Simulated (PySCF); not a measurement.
PySCF 2.14.0, WB97X/def2-svp: O[SiH2][C@]1(O)C[C@H]1[SiH2]F, 17 atoms. The geometry is a generated start, not checked to be a minimum at this level.

```yaml
task: energy
method: wb97x
basis: def2-svp
mol.max_memory: 7000 MB
mf.init_guess: minao (default)
mf.DIIS: CDIIS (default)
mf.diis_space: 8 (default)
mf.conv_tol: 1e-09 (default)
mf.grids.level: 3 (default)
basis functions (reference run): 165
grid points (reference run): 211416
```

```xyz
17

O     -2.8194     0.7071    -0.8738
Si    -2.1170    -0.3830     0.1672
C     -0.2533    -0.5453    -0.2405
O      0.0895    -0.7462    -1.6262
C      0.6334    -1.2761     0.7350
C      0.7101     0.2250     0.6271
Si     2.2312     1.0414    -0.0859
F      1.7893     2.4911    -0.6158
H     -2.6882     1.6407    -0.6452
H     -2.7947    -1.6906     0.0193
H     -2.2929     0.1298     1.5461
H     -0.5395    -0.2978    -2.2238
H      1.4246    -1.8939     0.3194
H      0.2077    -1.6982     1.6400
H      0.3251     0.7916     1.4671
H      3.2416     1.2275     0.9859
H      2.8523     0.2767    -1.1957
```

The reference run uses exact four-centre integrals. One run each, on a shared machine, so no times are given.

Settings tried, all else as in the reference:
- COSX exchange (sgx_fit, pjs) with fitted J, mf.with_df.grids_level_i = 1, mf.with_df.grids_level_f = 4
- COSX exchange (sgx_fit, pjs) with fitted J, mf.with_df.grids_level_i = 1, mf.with_df.grids_level_f = 1
- density fitting
- density fitting of J alone, exact K
- COSX exchange (sgx_fit, pjs) with fitted J, mf.with_df.grids_level_i = 1, mf.with_df.grids_level_f = 3
- COSX exchange (sgx_fit, pjs) with fitted J, mf.with_df.grids_level_i = 1, mf.with_df.grids_level_f = 2 (default)
- density fitting, auxbasis = autoaux
- density fitting, auxbasis = def2-universal-jfit

Question: Which of these stay within 1.0 meV/atom in energy of the reference run?

Answer: Within it: density fitting, auxbasis = autoaux; density fitting; COSX exchange (sgx_fit, pjs) with fitted J, mf.with_df.grids_level_i = 1, mf.with_df.grids_level_f = 1; COSX exchange (sgx_fit, pjs) with fitted J, mf.with_df.grids_level_i = 1, mf.with_df.grids_level_f = 2 (default); COSX exchange (sgx_fit, pjs) with fitted J, mf.with_df.grids_level_i = 1, mf.with_df.grids_level_f = 3; density fitting of J alone, exact K; COSX exchange (sgx_fit, pjs) with fitted J, mf.with_df.grids_level_i = 1, mf.with_df.grids_level_f = 4. Outside: density fitting, auxbasis = def2-universal-jfit.

```json
[
 {"setting": "density fitting, auxbasis = autoaux", "energy against the reference": "−0.15 meV/atom"},
 {"setting": "density fitting", "energy against the reference": "−0.23 meV/atom"},
 {"setting": "COSX exchange (sgx_fit, pjs) with fitted J, mf.with_df.grids_level_i = 1, mf.with_df.grids_level_f = 1", "energy against the reference": "−0.26 meV/atom"},
 {"setting": "COSX exchange (sgx_fit, pjs) with fitted J, mf.with_df.grids_level_i = 1, mf.with_df.grids_level_f = 2 (default)", "energy against the reference": "−0.34 meV/atom"},
 {"setting": "COSX exchange (sgx_fit, pjs) with fitted J, mf.with_df.grids_level_i = 1, mf.with_df.grids_level_f = 3", "energy against the reference": "−0.35 meV/atom"},
 {"setting": "density fitting of J alone, exact K", "energy against the reference": "−0.35 meV/atom"},
 {"setting": "COSX exchange (sgx_fit, pjs) with fitted J, mf.with_df.grids_level_i = 1, mf.with_df.grids_level_f = 4", "energy against the reference": "−0.35 meV/atom"},
 {"setting": "density fitting, auxbasis = def2-universal-jfit", "energy against the reference": "+850 meV/atom"}
]
```

Total energies are compared; such shifts often cancel in part in energy differences. sgx_fit (COSX, pjs=True) fits J as well, so its difference is the sum of the grid's shift in exchange and the fit's in Coulomb. def2-universal-jfit is made for Coulomb alone and misses functions that exchange needs. Also tried and not ranked: density fitting, auxbasis = def2-universal-jkfit (same energy as a listed run). The tolerance is a choice made for this comparison.
